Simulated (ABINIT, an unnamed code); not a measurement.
An ABINIT input for a self-consistent single point of Zr (P6_3/mmc, 2 atoms in the cell) (DFT, PBEsol, plane waves, norm-conserving pseudopotentials (PseudoDojo nc-sr-04 PBEsol standard)):

```
# Zr, PseudoDojo nc-sr-04 PBEsol standard
pp_dirpath "./"
pseudos "Zr.upf"
acell 3*1.0
rprim
         6.0643290605    0.0000005872    0.0000000000
        -3.0321650388    5.2518627297    0.0000000000
         0.0000000000    0.0000000000    9.6831796503
natom 2
ntypat 1
znucl 40
typat 1 1
xred
         0.3333333333    0.6666666667    0.2500000000
         0.6666666667    0.3333333333    0.7500000000
ecut 33 Ha
ixc -116133
occopt 7
tsmear 0.00499791
nband 17
kptopt 1
ngkpt 16 16 9
nshiftk 1
shiftk 0 0 0
nstep 100
tolvrs 1.0e-10
prtwf 0
prtden 0
```

Problem. Translate this input to the unnamed code.

Solution. One input that does it (others would too):

Unnamed-code input:
```yaml
crystal:
  lattice:
    - [3.209105, 0.000000, 0.000000]
    - [-1.604553, 2.779166, 0.000000]
    - [0.000000, 0.000000, 5.124118]
  atoms:
    - { symbol: Zr, position: [0.333333, 0.666667, 0.250000] }
    - { symbol: Zr, position: [0.666667, 0.333333, 0.750000] }
basis:
  ecutwfc: 420.0
kpoints:
  mp_grid:
    grid: [16, 16, 9]
hamiltonian:
  xc: pbesol
  pseudopotentials:
    paw: { folder: ./paw }
    kind: paw
scf:
  occupations:
    method: gaussian
    width: 0.136
output:
  forces: true
  eigenvalues: true
  stress: true
```

Basis settings and potentials, where a program has them, do not carry over. This input uses DFT, PBEsol, plane waves, PAW files made with PBE. Both were run: pressure -1.51 GPa in ABINIT and -1.56 in the unnamed code. The unnamed code's pressure is the one without its finite-basis correction.

On ABINIT: the starting cell comes from a database of computed structures (which also holds hypothetical and non-ambient phases and stackings), without a prior relaxation at this level. Its lattice was rescaled by a random factor within 2.5 % of one.

On the unnamed code: the starting cell comes from a database of computed structures (which also holds hypothetical and non-ambient phases and stackings), without a prior relaxation at this level. Its lattice was rescaled by a random factor within 2.5 % of one.
